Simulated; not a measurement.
Functionals compared on a N vacancy (surface) in a 2x2 cell of the 1x1 (10-10) surface of wurtzite AlN (cut with top plane Al + N), in the program (plane waves, PAW). The structure was relaxed with PBE; the other rows are single points on it, each with its references at the same level. Cutoff 420 eV (500 eV for r2SCAN). The points keep PBE's geometry, so the relaxation of a polaron and the settling of charge on one site are left out. All three slab runs used the mesh 3x2x1. The formation energies count the removed N atom as half a N2 molecule (nitrogen-rich limit).

Host crystal: wurtzite AlN, with a band gap (PBE, scalar-relativistic without spin-orbit coupling).

Slab: 63 atoms, 8.9 Å thick at the start (thin: gaps and levels are the slab's own); k 3x2x1, smearing 0.01 eV, dipole-corrected; 16 atoms held, the rest relaxed; start symmetry kept, larger cells not searched; spin-polarised from one start with parallel moments (other orders not tried), ending with about 1.0 μB a cell; orders that need a larger cell were not tried, no spin-orbit, no U. These notes are the PBE run's. r2SCAN: The program's check for a lower electronic state was not made. HSE06: The program's check for a lower electronic state was not made.

```
functional  formation energy (eV)  magnetic moment of the cell (μB)
----------  ---------------------  --------------------------------
PBE                          3.38                              1.00
r2SCAN                       3.91                              1.00
HSE06                        3.69                              1.00
```

The program is an electronic-structure code.
